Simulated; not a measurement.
## What biaxial strain +2.50 %, plane normal [001], relaxed out of plane does to MgO

The reference is MgO in the rock salt structure (space group Fm-3m, No. 225; a = 4.254 Å). Axes: x, y, z lie along the cube axes.

Perturbation: biaxial strain +2.50 %, plane normal [001], relaxed out of plane (Cartesian); in-plane vectors clamped, the third vector and the atoms free.

Calculations: PBE (PAW, without spin-orbit coupling). k-mesh 13×13×13 (Γ-centred); smearing 0.05 eV (Fermi–Dirac).

- Volume per atom: 9.95 Å³ (base 9.62 Å³)
- Space group: I4/mmm (No. 139) (base Fm-3m (No. 225))
- Energy relative to the base (free energy F): +10 meV/atom
- Band gap: 4.12 eV (base 4.46 eV)
- Gap character: direct at Γ (base direct at Γ)
- Electron mass: 0.34 mₑ out of plane, 0.32 mₑ in plane (at Γ) (base 0.34 mₑ (at Γ))
- Valence-band top at Γ (three highest levels, from the VBM): 0.00, 0.00, -0.10 eV (base 0.00, 0.00, 0.00 eV)
- Out-of-plane strain: -1.56 %
- Ratio −ε⊥/ε∥: 0.63
- Mean in-plane stress (compression positive): -6.3 GPa

Effective masses come from finite differences of ±0.01 Å⁻¹. Stability against distortions was not tested. Labels are those of the standard path for the cell's own space group.
